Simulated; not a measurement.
Band offset of GaP/InP (001) on GaP by the potential line-up, from a (001) superlattice of 9 double layers of GaP and 11 of InP (both in the zinc blende type), in-plane lattice that of GaP; the cell holds Ga9P20In11. Offsets are the edge of InP less that of GaP.

Levels used, each named beside its values: PBE (plane waves to 420 eV, PAW); HSE06 (plane waves to 420 eV, PAW). Geometries and values that name no level are of the first. Scalar-relativistic, without spin–orbit coupling; PBE gaps are too small against experiment. Its k-point mesh 6×6×1, Fermi–Dirac width 0.01 eV. HSE06 ran on meshes of its own (5×5×4, 5×5×3); its edges and gaps are taken over the mesh and over extra points off it, mostly where PBE has its edges.

| quantity (eV) | GaP | InP |
|---|---|---|
| valence edge over the bulk's mean potential (HSE06) | 2.932 | 3.890 |
| conduction edge over the same (HSE06) | 5.257 | 5.105 |

In the superlattice the mean electrostatic potential energy in InP lies -0.527 eV against that in GaP (PBE).

Question: Work out the offsets and the type of alignment.

Answer: Valence: 3.890 − (2.932) + (-0.527) = +0.43 eV. Conduction: 5.105 − (5.257) + (-0.527) = -0.68 eV. The junction is type I (straddling).
